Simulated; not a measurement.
# Unnamed-code run on SrAlGeH (P1, 4 atoms in the cell): self-consistent single point

Method: HSE06, default PAW files made with PBE (plane waves; the unnamed code).

The input file:

Unnamed-code input:
```yaml
crystal:
  lattice:
    - [4.265790, 0.000000, 0.000000]
    - [-2.132895, 3.694283, 0.000000]
    - [0.000000, 0.000000, 4.967270]
  atoms:
    - { symbol: Sr, position: [0.338149, 0.669240, 0.008621] }
    - { symbol: Al, position: [-0.009129, -0.003271, 0.455314] }
    - { symbol: Ge, position: [0.673684, 0.333655, 0.558664] }
    - { symbol: H, position: [-0.002704, 0.000376, 0.106601] }
basis:
  ecutwfc: 420.0
kpoints:
  mp_grid: { grid: [5, 5, 4] }
hamiltonian:
  xc: hse06
  pseudopotentials: { kind: paw }
scf:
  occupations: { method: fixed }
output:
  forces: true
  eigenvalues: true
  stress: true
```

Log, with long lists cut:

```
WARN output.stress: scf.convergence.dr2_threshold = 1e-7 eV (the SCF's general default) is looser than the 4e-10 eV advised for a printed stress (1e-10 eV for …
WARN output.stress: scf.exx.energy_threshold = 1e-6 eV is looser than the 4e-8 eV advised for a stress under a hybrid functional (1e-8 eV for each atom of the …
WARN dft: RAYON_NUM_THREADS=1 ignored (pool sized by the plan → 1); use --threads N
Pseudopotentials: kind: paw
Pseudopotential: Sr, paw, valence charge 10
Pseudopotential: Al, paw, valence charge 3
Pseudopotential: Ge, paw, valence charge 14
Pseudopotential: H, paw, valence charge 1
davidson cushion auto → on  (no smearing: the cushion is to keep the highest requested band from converging to the state above it …
Crystal: 4 atoms, lattice volume = 78.279 Å³
Basis set: ecut = 420 eV, 1499 PW (Γ), exchange–correlation on 60×60×72 points (8 copies of the dense FFT grid, shifted against one another)
Bands: 18, of which v1, the nominal top of the filled ones, is band 14 counted from 1 (13 counted from 0)
Symmetry: 1 space group operations
Space group: P1 (ITA 1), of the structure as read, at distance tolerance 4.3e-5 Å
k-points: 51 of 100 (time reversal used)
PAW frozen core: Sr, regenerated for the run's functional, and the local potential with it
PAW frozen core: Al, regenerated for the run's functional, and the local potential with it
PAW frozen core: Ge, regenerated for the run's functional, and the local potential with it
Initial density: superposition of atomic densities (neutral atoms: chi_scale 0, normalization atom), corrected by the library's trained network
Initial wavefunctions: pseudopotential atomic-orbital guess
Eigensolver: davidson
Functional: x = pbe(κ = 0.804, μ = 0.2195149727645171), c = pbe(β = 0.06672455060314922), warm-up for x = pbe(κ = 0.804, μ = 0.2195149727645171) + 0.25 (exact − pbe) at short range (hse, ω = 0.20786987370883472 Å⁻¹), c = pbe(β = [...]
   [... inner SCF lines left out ...]
SCF 1 stopped early in 4 iterations: F = -8394.558417 eV  dr2 = 3.99e-6
Functional: x = pbe(κ = 0.804, μ = 0.2195149727645171) + 0.25 (exact − pbe) at short range (hse, ω = 0.20786987370883472 Å⁻¹), c = pbe(β = 0.06672455060314922); HSE06 as pw.x's `hse` composes it (authors' and Libxc's form: `xc: wpbeh`)
Exchange kernel: α = 0.2500, screened, ω = 0.2079 Å⁻¹, Wigner–Seitz truncation, v(0) = 1045.6281 eV·Å³, q-mesh 5×5×4, nearest image of the exchange supercell L = 19.87 Å, pair-density grid 18×18×24, without the augmentation charges, whose exchange [...]
SCF 2 stopped early in 7 iterations: F = -8398.595714 eV  dr2 = 6.35e-7
hybrid outer 1: dexx = +9.182e-3 eV, tail = 2.02e-5 eV
Exchange kernel: α = 0.2500, screened, ω = 0.2079 Å⁻¹, Wigner–Seitz truncation, v(0) = 1045.6281 eV·Å³, q-mesh 5×5×4, nearest image of the exchange supercell L = 19.87 Å, pair-density grid 18×18×24, without the augmentation charges, whose exchange [...]
SCF 3 converged in 5 iterations: F = -8398.595951 eV  dr2 = 1.12e-9
hybrid outer 2: dexx = +7.406e-7 eV, tail = 1.04e-8 eV, Δε = 3.02e-3 eV (about 8.14e-5 eV left of the loop's levels), ΔF = 1.63e-3 eV/Å (tail 3.61e-4)
hybrid SCF converged: 2 outer / 12 inner (+4 warm-up), last move |dexx| = 7.41e-7 eV, tail = 1.04e-8 eV
Stability not checked (fock_operator)
Free energy (F): -8398.595951 eV
Frozen-core exchange: fock
Harris-Foulkes:  -8398.595951 eV  (|F-HF|=8.69e-10)
Internal energy: -8398.595951 eV  (E = F + TS)
E sigma→0 (E₀):  -8398.595951 eV
Fermi energy:    7.250850 eV
--- Per-component energies (eV) ---
  E_band       = -294.598649
  E_kinetic    = 392.842092
  E_local      = -3311.845546  (includes V_loc(G=0)·N_el)
  E_nonlocal   = 632.099878
  E_hartree    = 1339.967656
  E_xc         = -239.772891
  E_vxc        = -215.154880  (∫ρ·V_xc dr)
  E_exx        = -83.012144  (= α·E_x^exact, valence–valence)
  E_paw        = -5162.306803  (= ΣΔE_a)
  E_vpaw       = -306.449249  (= ΣTr[D̂ρ^β])
  E_aug_tail   = -0.000936  (compensation charges beyond the density's cutoff)
  E_ewald      = -1965.785021
  E_core_change = -0.782237  (= ΣΔE_core)
  E_smearing   = -0.000000  (= −TS)
  E_closure    = -0.000000  (closes the sum)
  Σ components = -8398.595951   (vs F -8398.595951, Δ=0.00e0)
--- Forces (eV/Å), atoms counted from 1 ---
  atom   1  Sr    -0.08617083    -0.04782063    -0.15356413
  atom   2  Al     0.52804308     0.10891626     0.12771064
  atom   3  Ge    -0.49610332    -0.06321159     0.03127337
  atom   4  H      0.05422201     0.00211009    -0.00548379
  max |Σ_I F_I| component: 6.39e-5 eV/Å
--- Stress (GPa, compression-positive) ---
       -0.670131      -0.358612      -0.301565
       -0.358611      -0.719065      -0.000394
       -0.301565      -0.000397      -0.250002
  P = ⅓ Tr σ = -0.5464 GPa (-5.464 kbar)
  The stress holds the Pulay correction. Without it, at fixed plane waves, as pw.x and ABINIT print it: P = -0.5899 GPa
--- Band table (eV; the first three rows and the last of 51) ---
  k-point 0: bands = ["-30.6071", "-19.3203", "-19.3192", "-19.2828", "-19.2807", "-19.2790", "-11.4603", "-11.2932", "-11.2888", "-3.6497", "1.9551", "5.7616", "6.5260", "6.8166", "9.1735", "10.9074", "11.1856", "12.5330"]
  k-point 1: bands = ["-30.6067", "-19.3202", "-19.3192", "-19.2828", "-19.2808", "-19.2788", "-11.4961", "-11.2915", "-11.2872", "-3.3588", "1.1709", "6.4345", "6.7054", "7.0101", "9.4867", "10.1135", "10.3366", "11.5574"]
  k-point 2: bands = ["-30.6062", "-19.3202", "-19.3192", "-19.2829", "-19.2809", "-19.2786", "-11.5311", "-11.2898", "-11.2855", "-2.9982", "0.4408", "6.9199", "7.1080", "7.2508", "9.4799", "9.6794", "9.8763", "10.7968"]
  k-point 50: bands = ["-30.5961", "-19.3197", "-19.3173", "-19.2834", "-19.2814", "-19.2771", "-11.4695", "-11.4451", "-11.3480", "-2.2545", "1.0267", "3.6780", "4.7944", "6.3040", "9.9671", "10.9720", "11.4144", "11.9723"]
```

The run converged, with 16 iterations in all over 3 SCF loops.

The starting cell comes from a database of computed structures (which also holds hypothetical and non-ambient phases and stackings), without a prior relaxation at this level. Its atoms were displaced at random from the sites of space group no. 156. The unnamed code's pressure includes its estimate of the finite-basis (Pulay) stress.

Cost on one core of a shared machine: roughly 5 min.
